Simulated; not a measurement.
Short convergence ladders for LaB₆ (P4mm, 7 atoms in the cell)

```
CELL_PARAMETERS angstrom
      4.14752     0.00000     0.00000
      0.00000     4.14752     0.00000
      0.00000     0.00000     4.14752
ATOMIC_POSITIONS crystal
  La 0.00000 0.00000 0.01205
  B  0.80100 0.50000 0.50000
  B  0.50000 0.19900 0.50000
  B  0.50000 0.80100 0.50000
  B  0.19900 0.50000 0.50000
  B  0.50000 0.50000 0.80100
  B  0.50000 0.50000 0.19900
```

Base method: PBE (plane waves, PAW).

Base settings: basis.ecutwfc = 420 eV; kpoints.mp_grid.grid = 8 8 8; hamiltonian.xc = pbe; hamiltonian.pseudopotentials = {kind: paw} (the program's default PAW files); scf.occupations.method = fermi_dirac; scf.occupations.width = 0.1 eV.

The count of work is k-points × plane waves × bands × iterations; it is no time. 

**The k-point mesh at a smearing width of 0.02 eV**

In this ladder: scf.occupations.width = 0.02 eV.

Only quantities that move along the ladder and can be compared are tabulated.

```tsv
kpoints.mp_grid.grid	free energy less the last step's (meV/atom)	pressure (GPa)	largest difference of a force vector from the last step's (eV/Å)	count of work / last
3 3 3	30.56	1.45	0.037	0.011
4 4 4	8.00	0.97	0.095	0.033
5 5 5	3.39	0.85	0.011	0.033
6 6 6	0.62	0.85	0.024	0.073
7 7 7	2.87	0.93	0.030	0.073
9 9 9	0.26	0.88	0.013	0.14
11 11 11	-0.73	0.86	0.010	0.23
16 16 16	0.12	0.87	0.003	0.74
19 19 19	0.00	0.87	0.000	1.0
```

Coarsest kpoints.mp_grid.grid that holds the forces within 0.02 eV/Å of the last step, with all finer ones: 9 9 9, at 0.14 of the last step's count of work; the step before is off by 0.030 eV/Å.

Coarsest kpoints.mp_grid.grid that holds the pressure within 0.2 GPa of the last step, with all finer ones: 4 4 4, at 0.033 of the last step's count of work; the step before is off by 0.58 GPa.

Coarsest kpoints.mp_grid.grid that holds the free energy within 5 meV/atom of the last step, with all finer ones: 5 5 5, at 0.033 of the last step's count of work; the step before is off by 8.0 meV/atom.

**The width of Fermi-Dirac smearing**

In this ladder: kpoints.mp_grid.grid = 13 13 13.

Narrow widths need finer meshes than wide ones, so the last steps can hold mesh noise.

Only quantities that move along the ladder and can be compared are tabulated; pressure and forces are left out, as mesh noise rules them at narrow widths.

```tsv
scf.occupations.width	free energy less the last step's (meV/atom)	energy extrapolated to zero width less the last step's (meV/atom)
1 eV	-326.17	70.66
0.5 eV	-62.14	9.16
0.3 eV	-19.62	1.54
0.2 eV	-8.07	0.26
0.1 eV	-1.58	0.03
0.05 eV	0.00	0.00
```

Widest scf.occupations.width that holds the energy extrapolated to zero width within 1 meV/atom of the last step, with all finer ones: 0.2 eV; the step before is off by 1.5 meV/atom.

Widest scf.occupations.width that holds the free energy within 5 meV/atom of the last step, with all finer ones: 0.1 eV; the step before is off by 8.1 meV/atom.

The extrapolation to zero width removes most of the smearing's effect on the energy.

**The mesh under tetrahedron occupations**

In this ladder: scf.occupations.method = tetrahedron; scf.occupations.width = default.

Only quantities that move along the ladder and can be compared are tabulated.

| kpoints.mp_grid.grid | free energy less the last step's (meV/atom) | pressure (GPa) | largest difference of a force vector from the last step's (eV/Å) | count of work / last |
|---|---|---|---|---|
| 4 4 4 | 3.69 | 0.89 | 0.007 | 0.034 |
| 5 5 5 | -1.24 | 0.79 | 0.029 | 0.033 |
| 6 6 6 | 0.29 | 0.86 | 0.021 | 0.073 |
| 8 8 8 | -0.33 | 0.84 | 0.020 | 0.14 |
| 10 10 10 | 0.04 | 0.86 | 0.012 | 0.23 |
| 12 12 12 | 0.00 | 0.86 | 0.007 | 0.36 |
| 15 15 15 | -0.04 | 0.86 | 0.003 | 0.52 |
| 19 19 19 | 0.00 | 0.86 | 0.000 | 1.0 |

Coarsest kpoints.mp_grid.grid that holds the forces within 0.01 eV/Å of the last step, with all finer ones: 12 12 12, at 0.36 of the last step's count of work; the step before is off by 0.012 eV/Å.

Coarsest kpoints.mp_grid.grid that holds the pressure within 0.05 GPa of the last step, with all finer ones: 6 6 6, at 0.073 of the last step's count of work; the step before is off by 0.07 GPa.

Coarsest kpoints.mp_grid.grid that holds the free energy within 2 meV/atom of the last step, with all finer ones: 5 5 5, at 0.033 of the last step's count of work; the step before is off by 3.7 meV/atom.

On the base run: the starting cell has typed, rounded lattice constants, without a prior relaxation at this level. Its lattice was rescaled by up to half a per cent. One atom was moved a little off its site on purpose. The program's pressure includes its estimate of the finite-basis (Pulay) stress.

Left out of this page: 2 runs of the series outside the window shown, repeating another row's setting, or not comparable.

Keys are those of the program.
